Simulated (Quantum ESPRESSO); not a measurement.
## How a calculation on Co (P-1, 2 atoms in the cell) responds to its settings

```xyz
2
Lattice="2.4720 0.0000 0.0000 -1.2360 2.1408 0.0000 0.0000 0.0000 4.0211" Properties=species:S:1:pos:R:3 pbc="T T T"
Co     0.0196     1.4253     1.0022
Co     1.2164     0.7155     3.0189
```
Moments meant for the start (each program seeds them in its own way; μB, in the order of the atoms Co Co): 3.0 3.0.

Base run A: PBE, PSlibrary ultrasoft (PBE) pseudopotentials run with Quantum ESPRESSO, self-consistent single point.

Its settings: ecutwfc = 50 Ry; ecutrho = 300 Ry; occupations = smearing; smearing = cold; degauss = 0.0099958 Ry; nspin = 2; potentials = {Co: Co.pbe-n-rrkjus_psl.1.0.0.UPF}; K_POINTS = automatic 10 10 5 0 0 0; conv_thr = 1e-10 Ry; mixing_beta = 0.4.

The starting cell comes from a database of computed structures (which also holds hypothetical and non-ambient phases and stackings), without a prior relaxation at this level. Its atoms were displaced at random from the sites of space group no. 194. The magnetic order is the one reached from the typed start; others were not searched systematically. In the base run, with a pressure of about 5 GPa the cell is away from its equilibrium volume at this level.

ΔF is the free energy per atom less that of run A. 

| run | degauss | ΔF (meV/atom) | pressure (GPa) | largest force (eV/Å) | size of the net moment (μB/atom) | TS (meV/atom) |
|---|---|---|---|---|---|---|
| A | 0.0099958 Ry | 0.00 | 4.83 | 0.102 | 1.68 | 0.8 |
| B | 0.000146997 Ry | 0.04 | 4.75 | 0.113 | 1.67 | 0.0 |
| C | 0.000734986 Ry | 0.04 | 4.75 | 0.112 | 1.67 | 0.0 |
| D | 0.0018375 Ry | 0.05 | 4.74 | 0.110 | 1.67 | 0.0 |
| E | 0.0036749 Ry | 0.13 | 4.77 | 0.108 | 1.67 | -0.2 |
| F | 0.0073499 Ry | 0.18 | 4.81 | 0.104 | 1.68 | 0.3 |
| G | 0.011025 Ry | -0.07 | 4.82 | 0.102 | 1.68 | 0.5 |
| H | 0.0147 Ry | 0.16 | 4.67 | 0.101 | 1.67 | -2.7 |
| I | 0.02205 Ry | 3.7 | 4.51 | 0.103 | 1.67 | -18.5 |

Run B against A: The free energy hardly moves (within 1 meV/atom), the pressure hardly changes (4.83 to 4.75 GPa), the largest force goes from 0.102 to 0.113 eV/Å and the size of the net moment moves little (1.68 to 1.67 μB/atom).

Run C against A: The free energy is nearly the same (within 1 meV/atom), the pressure moves little (4.83 to 4.75 GPa), the largest force goes from 0.102 to 0.112 eV/Å and the size of the net moment moves little (1.68 to 1.67 μB/atom).

Left out of this page: 2 runs of the series unsound by tests on forces, stress, charge or solver warnings.
